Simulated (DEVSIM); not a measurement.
**abrupt In0.49Ga0.51P n-p junction**

Device: abrupt In0.49Ga0.51P n-p junction, at 300 K.

```
layer (left to right)       material  thickness (μm)  Nd (cm⁻³)  Na (cm⁻³)  τn (s)  τp (s)
---------------------  -------------  --------------  ---------  ---------  ------  ------
1                      In0.49Ga0.51P            36.0     7.5e15          -  2.5e-9  2.5e-9
2                      In0.49Ga0.51P            3.50          -     9.5e16  2.5e-9  2.5e-9
```

Left contact: ohmic. Right contact: ohmic. Voltage is applied to the left contact. Recombination: SRH at mid-gap, radiative. Mobility is constant in doping.

Constants are typed, rounded textbook-type inputs, not results; the design itself was drawn at random and stands for no fabricated device. Values at 300 K.

```tsv
parameter	In0.49Ga0.51P
gap (eV)	1.89
affinity (eV)	4
permittivity	11.8
Nc (cm⁻³)	9e17
Nv (cm⁻³)	1.3e19
μn (cm²/Vs)	1500
μp (cm²/Vs)	80
B (cm³/s)	1e-10
```

Simulated with DEVSIM: 1D drift-diffusion, Boltzmann statistics, complete ionisation; no tunnelling, impact ionisation, image-force lowering or self-heating.

```json
{
  "potential_step_across_the_device_at_zero_bias": "1.639 V",
  "largest_field_in_the_device_at_zero_bias": "58000 V/cm",
  "Dark forward voltage at 1 A/cm²": "1.468 V",
  "Dark forward voltage at 100 A/cm²": "1.813 V"
}
```

Dark forward current:

| V (V) | J (A/cm²) |
|---|---|
| -0.05 | -5.3e-14 |
| -0.15 | -5.2e-13 |
| -0.30 | -1.0e-11 |
| -0.40 | -7.6e-11 |
| -0.55 | -1.5e-9 |
| -0.65 | -1.1e-8 |
| -0.80 | -2.2e-7 |
| -0.90 | -1.6e-6 |
| -1.00 | -1.2e-5 |
| -1.15 | -0.00027 |
| -1.25 | -0.0024 |
| -1.40 | -0.12 |
| -1.50 | -2.7 |
| -1.60 | -21 |
| -1.75 | -74 |
| -1.85 | -120 |
| -2.00 | -180 |
| -2.10 | -230 |
| -2.25 | -300 |
| -2.35 | -350 |

Dark reverse current:

```csv
V (V),J (A/cm²)
0.20,7.8e-14
0.50,1.6e-13
1.00,2.9e-13
1.50,3.9e-13
2.00,4.9e-13
3.00,6.6e-13
4.00,8.1e-13
5.00,9.4e-13
6.50,1.1e-12
8.00,1.3e-12
10.00,1.5e-12
```
